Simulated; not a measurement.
A worked fit of the energy against the vacuum, with one run withheld: a (001) slab of In (cut from a parent of space group no. 139; 4 atoms in the cell)

```
CELL_PARAMETERS angstrom
      3.25975     0.00000     0.00000
      0.00000     3.25975     0.00000
      0.00000     0.00000    37.44732
ATOMIC_POSITIONS crystal
  In 0.00000 0.00000 0.46685
  In 0.50000 0.50000 0.40056
  In 0.00000 0.00000 0.59944
  In 0.50000 0.50000 0.53315
```

Level of theory: PBE (plane waves, PAW).

Base settings: basis.ecutwfc = 420 eV; kpoints.mp_grid.grid = 9 9 1; hamiltonian.xc = pbe; hamiltonian.pseudopotentials = {kind: paw} (the program's default PAW files); scf.occupations.method = fermi_dirac; scf.occupations.width = 0.1 eV.

The last step of the ladder, which sets the zero, is vacuum between outermost atoms (Å) = 30.0.

The starting cell has typed, rounded lattice constants, without a prior relaxation at this level. The slab is cut from that crystal, and its faces are unrelaxed. Its lattice was rescaled by up to half a per cent.

The differences are negative here: closer images bind.

An empirical form: the interaction of two facing surfaces decays exponentially with the gap, by the tails of the wave functions or, on ionic faces, by the in-plane pattern of charges: ln|ΔF| = a + b·d. One k-point is taken across the vacuum.

```
vacuum (Å)  size of F less the last step's (meV/atom)  ln of it
----------  -----------------------------------------  --------
4.0                                             45.72     3.823
5.0                                             22.84     3.129
6.0                                                 ?         ?
7.0                                              4.10     1.411
8.0                                              1.58     0.457
```

Problem. Fit the line to the 4 rows given and predict the withheld one.

Solution. Means: x̄ = 6.0000, ȳ = 2.2050. Σ(x − x̄)(y − ȳ) = -8.450 and Σ(x − x̄)² = 10.00, so b = -0.8450 and a = ȳ − b·x̄ = 7.2750; the decay length is 1.18 Å. The largest residual of the fitted rows is 0.079. At x = 6.0 the line gives 2.205, that is 9.07 meV/atom. The run gave 9.95 meV/atom, a miss of 0.88 meV/atom (9 %). The table is a window of a longer ladder. The rows were chosen because the form fits them, the withheld one included, so this shows the method and is no test of the form.

Left out of this page: 7 runs of the series outside the window shown, repeating another row's setting, or not comparable.

Keys are those of the program.
